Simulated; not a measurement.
Input:

End structure of a 2x2 cell of the unreconstructed (001) (indexed on the two-atom tetragonal cell) surface of TiAl (top plane Ti), relaxed from a rattled start:

```
CELL_PARAMETERS angstrom
      5.65099     0.00000     0.00000
      0.00000     5.65099     0.00000
      0.00000     0.00000    27.50000
ATOMIC_POSITIONS crystal
  Ti 0.25000 0.25000 0.35546
  Ti 0.25000 0.75000 0.35546
  Ti 0.75000 0.25000 0.35546
  Ti 0.75000 0.75000 0.35546
  Al 0.00000 0.00000 0.42592
  Al 0.00000 0.50000 0.42592
  Al 0.50000 0.00000 0.42592
  Al 0.50000 0.50000 0.42592
  Ti 0.24997 0.24983 0.50009
  Ti 0.24993 0.74973 0.50007
  Ti 0.74998 0.24975 0.50008
  Ti 0.74986 0.74971 0.50007
  Al 0.99985 0.99950 0.57423
  Al 0.99990 0.49960 0.57423
  Al 0.49996 0.99950 0.57422
  Al 0.49993 0.49951 0.57422
  Ti 0.24991 0.24953 0.64473
  Ti 0.24992 0.74956 0.64478
  Ti 0.74982 0.24929 0.64475
  Ti 0.74992 0.74931 0.64477
```

Model: 20-atom slab, 8.0 Å thick at the start (thin: gaps and levels are the slab's own), 5x5x1 mesh, Fermi-Dirac 0.1 eV, dipole correction, 8 atoms held, the rest relaxed; no symmetry held; no spin, no spin-orbit, no U.

Problem. What work function of the top face does the program with PBE give?

Solution. 4.39 eV
